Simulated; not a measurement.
Pair distribution function (B-N) of BN (zinc blende), cell B108N108, started from the crystal, held near 7 GPa [in the run: it stayed crystalline; mean temperature 299 K (target 300 K); density 3.50 g/cm³; Γ point only, which a denser mesh shifts by -0.1 GPa in pressure and 0.00 eV/Å in forces], from MD at 299 K. All values below come from PBE (plane waves, PAW). Volume per atom 5.88 Å³, mean pressure 6.8 GPa.

(r (Å), g(r)): (0.90, 0.00); (0.94, 0.00); (0.98, 0.00); (1.02, 0.00); (1.06, 0.00); (1.10, 0.00); (1.14, 0.00); (1.18, 0.00); (1.22, 0.00); (1.26, 0.00); (1.30, 0.00); (1.34, 0.00); (1.38, 0.00); (1.42, 0.00); (1.46, 0.26); (1.50, 4.09); (1.54, 14.1); (1.58, 14.2); (1.62, 4.92); (1.66, 0.68); (1.70, 0.04); (1.74, 0.00); (1.78, 0.00); (1.82, 0.00); (1.86, 0.00); (1.90, 0.00); (1.94, 0.00); (1.98, 0.00); (2.02, 0.00); (2.06, 0.00); (2.10, 0.00); (2.14, 0.00); (2.18, 0.00); (2.22, 0.00); (2.26, 0.00); (2.30, 0.00); (2.34, 0.00); (2.38, 0.00); (2.42, 0.00); (2.46, 0.00); (2.50, 0.00); (2.54, 0.00); (2.58, 0.00); (2.62, 0.00); (2.66, 0.00); (2.70, 0.00); (2.74, 0.00); (2.78, 0.00); (2.82, 0.01); (2.86, 0.19); (2.90, 1.47); (2.94, 5.68); (2.98, 10.4); (3.02, 9.02); (3.06, 3.79); (3.10, 0.73); (3.14, 0.06); (3.18, 0.00); (3.22, 0.00); (3.26, 0.00); (3.30, 0.00); (3.34, 0.00); (3.38, 0.00); (3.42, 0.00); (3.46, 0.00); (3.50, 0.00); (3.54, 0.00); (3.58, 0.00); (3.62, 0.00); (3.66, 0.00); (3.70, 0.00); (3.74, 0.00); (3.78, 0.02); (3.82, 0.29); (3.86, 1.78); (3.90, 4.86); (3.94, 6.20); (3.98, 3.75); (4.02, 1.08); (4.06, 0.15); (4.10, 0.01); (4.14, 0.00); (4.18, 0.00); (4.22, 0.00); (4.26, 0.00); (4.30, 0.00); (4.34, 0.00); (4.38, 0.00); (4.42, 0.00); (4.46, 0.00)

Problem. Read off where the first shell ends and the number of neighbours in it.

Solution. g is nil from 1.8 to 2.8 Å, so any cut there serves; 4.0 N round each B and 4.0 B round each N in the shell, from n = 4πρ∫r²g(r)dr, with ρ the number density of the neighbouring element alone (half that of all atoms).
